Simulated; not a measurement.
Starting geometry of a relaxation of a model of amorphous Ta24O12, as a machine-learned potential (CHGNet) left it. It is a model cell: composition and starting density were chosen by hand, and all elements were melted together. Formal charges leave 96 electrons over.

```
CELL_PARAMETERS angstrom
      8.09380     0.00000     0.00000
      0.00000     8.09380     0.00000
      0.00000     0.00000     8.09380
ATOMIC_POSITIONS crystal
  Ta 0.99208 0.12086 0.64454
  Ta 0.67898 0.61776 0.04197
  Ta 0.17184 0.12721 0.97240
  Ta 0.36200 0.39666 0.11772
  Ta 0.97632 0.50785 0.48980
  Ta 0.75404 0.92285 0.38470
  Ta 0.86290 0.32383 0.87336
  Ta 0.52980 0.17341 0.91396
  Ta 0.04084 0.80222 0.78769
  Ta 0.14941 0.89261 0.40882
  Ta 0.40348 0.81761 0.98514
  Ta 0.71715 0.28260 0.18896
  Ta 0.20419 0.43220 0.80695
  Ta 0.03045 0.20460 0.29199
  Ta 0.33335 0.06540 0.66555
  Ta 0.29067 0.34849 0.48809
  Ta 0.01418 0.52128 0.13283
  Ta 0.57147 0.52265 0.38798
  Ta 0.65449 0.90100 0.72755
  Ta 0.84112 0.98974 0.01331
  Ta 0.36733 0.72292 0.62272
  Ta 0.66879 0.21364 0.54467
  Ta 0.54817 0.47274 0.76206
  Ta 0.42069 0.09670 0.28070
  O  0.93674 0.77609 0.53818
  O  0.65011 0.86021 0.15377
  O  0.80175 0.62675 0.29503
  O  0.98356 0.55305 0.74805
  O  0.11009 0.65157 0.31214
  O  0.95730 0.91813 0.24458
  O  0.90189 0.72928 0.00604
  O  0.19052 0.66312 0.98394
  O  0.73944 0.48903 0.57478
  O  0.29871 0.88439 0.20358
  O  0.45650 0.62838 0.17976
  O  0.59397 0.76160 0.48444
```

These are PBE, scalar-relativistic without spin-orbit coupling (plane waves to 420 eV, PAW) values and carry that method's errors. Sampling: one k-point at (1/4, 1/4, 1/4); Fermi-Dirac width 0.1 eV; no spin polarisation. One k-point is coarse where levels lie close to the Fermi energy, as here: forces can move by some tenths of an eV/Å on a denser mesh. The cell may change its volume, not its shape.

Cut-offs for bonds: Ta-Ta 3.12 Å, Ta-O 2.54 Å, O-O 1.58 Å. Two cations that share two anions don't count as bonded, nor two that share one unless they lie closer than Ta-Ta 3.04 Å.

### Question
What does the relaxation do?

### Answer
The energy falls by 134 meV/atom in 15 steps, and the largest force component goes from 1.93 to 0.028 eV/Å. Self-consistency was reached. The volume changes by +0.9 %, to 534.7 Å³ (the energy change holds a step of up to some meV/atom where a fresh plane-wave basis is taken at the new cell). Stress components of up to 4.4 GPa stay. Mean coordination at one set of cut-offs (metal atoms count anions alone where O, N, F or Cl are present): Ta 1.96 to 2.04, O 3.92 to 4.08. A later run seeded with moments lost them.

### Question
How do the atoms move (Å, apart from the cell's own change and a common shift)?

### Answer

```tsv
atom	dx	dy	dz
O29	0.29	0.00	0.73
O25	0.07	0.72	0.30
O32	0.01	-0.71	0.25
Ta11	-0.41	-0.40	-0.40
O27	0.34	0.15	0.53
Ta24	0.35	-0.38	-0.39
Ta17	0.01	0.30	0.46
Ta16	0.25	-0.34	-0.30
Ta21	-0.16	-0.27	-0.41
O34	-0.20	0.14	-0.39
Ta5	-0.12	-0.36	0.23
O30	0.11	0.37	-0.20
O33	-0.10	-0.26	0.31
Ta3	0.04	-0.33	0.01
Ta18	0.17	0.22	-0.16
Ta7	-0.15	0.15	-0.24
Ta14	0.02	0.21	-0.18
O26	0.04	0.14	0.21
Ta13	-0.09	-0.24	-0.02
Ta6	0.25	-0.01	0.02
Ta2	-0.04	0.19	-0.14
Ta23	-0.22	0.06	-0.06
Ta15	-0.03	-0.22	-0.02
Ta22	-0.06	0.00	-0.22
Ta10	0.02	0.20	-0.11
O36	0.05	0.06	0.19
Ta12	-0.03	0.18	-0.09
Ta20	-0.10	0.14	-0.03
Ta9	-0.13	0.01	0.10
Ta8	-0.16	0.03	-0.03
O35	0.04	0.12	-0.09
Ta19	-0.14	-0.02	-0.03
O31	0.07	-0.01	0.10
O28	0.00	0.02	0.08
Ta4	0.01	0.08	0.02
Ta1	0.00	0.05	-0.04
```
